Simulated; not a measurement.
Start of a relaxation of InS on InS on InS (facing atoms over hollows or bridges; InS a predicted or substrate-bound sheet, here free):

```
CELL_PARAMETERS angstrom
      3.87341     0.00000     0.00000
     -1.93670     3.35447     0.00000
      0.00000     0.00000    39.80000
ATOMIC_POSITIONS crystal
  S  0.66667 0.33333 0.22613
  In 0.33333 0.66667 0.25603
  In 0.33333 0.66667 0.32688
  S  0.66667 0.33333 0.35678
  S  0.00000 0.00000 0.43467
  In 0.66667 0.33333 0.46457
  In 0.66667 0.33333 0.53543
  S  0.00000 0.00000 0.56533
  S  0.33333 0.66667 0.64322
  In 0.00000 0.00000 0.67312
  In 0.00000 0.00000 0.74397
  S  0.33333 0.66667 0.77387
```

The numbers are results of PBE+D3(BJ) (plane waves to 420 eV, PAW), not measurements. Spin–orbit coupling is left out. Its k-point mesh 9×9×1, Fermi–Dirac width 0.01 eV. A dipole correction is on.

Held fixed: the whole cell; free forces relaxed under 0.012 eV/Å.

### Question
What does it relax into, and how much energy is released?

### Answer
The energy falls by 0.020 eV, and the end has space group P3m1, which the start had and the run cannot lower; the largest move of an atom within the cell is 0.251 Å (In2).

```
CELL_PARAMETERS angstrom
      3.87341     0.00000     0.00000
     -1.93670     3.35447     0.00000
      0.00000     0.00000    39.80000
ATOMIC_POSITIONS crystal
  S  0.66667 0.33333 0.23233
  In 0.33333 0.66667 0.26234
  In 0.33333 0.66667 0.33264
  S  0.66667 0.33333 0.36246
  S  0.00000 0.00000 0.43505
  In 0.66667 0.33333 0.46488
  In 0.66667 0.33333 0.53514
  S  0.00000 0.00000 0.56495
  S  0.33333 0.66667 0.63752
  In 0.00000 0.00000 0.66737
  In 0.00000 0.00000 0.73766
  S  0.33333 0.66667 0.76767
```
